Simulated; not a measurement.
C (diamond structure), cut as [112] wire, round, centred on atom, 0.60 nm across, its surface passivated with hydrogen (22 C and 14 H atoms per period); geometry relaxed with PBE. The relaxation kept the symmetry of its start, so a lower minimum of less symmetry isn't excluded. The period along the axis is held at the bulk value. With PBE the gap on the k-mesh of the run is 4.13 eV. k-points: Γ-centred 1×1×6 mesh; occupations: Fermi-Dirac, 0.020 eV; spin polarisation not allowed. Spin-orbit coupling is left out.

Q: What gap does HSE06 give on the same geometry and mesh?

A: 5.00 eV, wider by 0.87 eV. The lowest empty level lies near the vacuum level and may be a loosely bound state.
